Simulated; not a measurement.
## Ti, response to strain

Base system: Ti in the hcp (Mg type) structure (space group P6_3/mmc, No. 194; a = 2.940 Å, c = 4.654 Å; relaxed with 0.1 eV smearing). Axes: x lies along a and z along c of the hexagonal cell.

Strains are applied to the cell and any free atomic positions relax; under stress the whole cell relaxes.

Calculations: unnamed code, PBE, PAW, cutoff 420 eV, no spin-orbit coupling.

Candidates:
(a) uniaxial strain ε_xx = +4.31 %
(b) uniaxial strain ε_zz = +4.51 %
(c) uniaxial stress, 2 GPa compression along x

Notes on the quantities. energy relative to the base: free energy F.

Task: Order them by energy relative to the base, lowest first.

Result: (c) uniaxial stress, 2 GPa compression along x (+1.9 meV/atom), (a) uniaxial strain ε_xx = +4.31 % (+15 meV/atom), (b) uniaxial strain ε_zz = +4.51 % (+19 meV/atom)

Beyond what the load breaks, stability against distortions was not tested. All final runs are without spin polarisation.
